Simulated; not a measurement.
The reference is BN in the h-BN type structure (space group P6_3/mmc, No. 194; a = 2.5006 Å, c = 6.5258 Å; layered, stacked along the Cartesian z axis).

Level of theory: r2SCAN+rVV10 (PAW; 500 eV plane waves; no SOC).

For the base:

The band gap is 4.74 eV.

Modification: the layers are restacked (one layer a cell, next layer shifted by a/√3 one way, start R3m; a/√3 is a third of the long diagonal of a hexagonal layer's cell, and shifts in brackets are in units of the in-plane vectors) and relaxed.

Starting cell:

```
CELL_PARAMETERS angstrom
     -1.25029    -2.16557     0.00000
     -2.50059     0.00000     0.00000
     -1.25029    -0.72186    -3.26292
ATOMIC_POSITIONS crystal
  B  0.66667 0.66667 0.00000
  N  0.33333 0.33333 0.00000
```

Question: Predict the new band gap and energy relative to the base.

Answer: The band gap drops by 0.104 eV to 4.63 eV; the energy is nearly the same.

Stability against distortions was not tested.
